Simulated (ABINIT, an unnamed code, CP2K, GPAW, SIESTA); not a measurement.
One structure in several programs: ZnO (P6_3mc, 4 atoms in the cell)

Band-structure calculation.

```
CELL_PARAMETERS angstrom
      3.16451     0.00000     0.00000
     -1.58225     2.74055     0.00000
      0.00000     0.00000     5.10456
ATOMIC_POSITIONS crystal
  Zn 0.66667 0.33333 0.50059
  Zn 0.33333 0.66667 0.00059
  O  0.66667 0.33333 0.87972
  O  0.33333 0.66667 0.37972
```

Shared settings, as the unnamed code writes them: kpoints.mp_grid.grid = 10 10 5; scf.occupations.method = fixed. Potentials and cutoffs stand in the table.

```tsv
code	model	gap along the path (eV)	smallest direct gap (eV)	cutoff
GPAW	PBE, GPAW PAW datasets PBE (gpaw-data 1.0.1)	0.89	0.89	950 eV
CP2K	PBE, GPW, DZVP-MOLOPT-SR-GTH basis, GTH-PBE potentials (GTH_POTENTIALS)	0.91	0.91	grid 600 Ry
unnamed code	PBE, default PAW files	0.90	0.90	420 eV
ABINIT	PBE, PAW (JTH v2.0 PBE PAW)	0.89	0.89	816 eV
SIESTA	GGA PBE, numerical atomic orbitals DZP, PseudoDojo PBE standard norm-conserving potentials (rewritten from UPF to PSML)	1.25	1.25	grid 350 Ry
```

The spread over the programs that give each value: gap along the path within 0.36 eV; smallest direct gap within 0.36 eV.

CP2K and SIESTA use small atom-centred bases, whose incompleteness enters pressures, forces and empty levels differently from a plane-wave cutoff.

In the gap along the path, SIESTA stands apart from the plane-wave programs.

The starting cell comes from a database of computed structures (which also holds hypothetical and non-ambient phases and stackings), without a prior relaxation at this level. Its lattice was rescaled by a random factor within 2.5 % of one.

Left out of this page: Quantum ESPRESSO and Elk (not drawn, or without a comparable value); FLEUR (with a known weakness of the program).

Keys are those of the unnamed code.
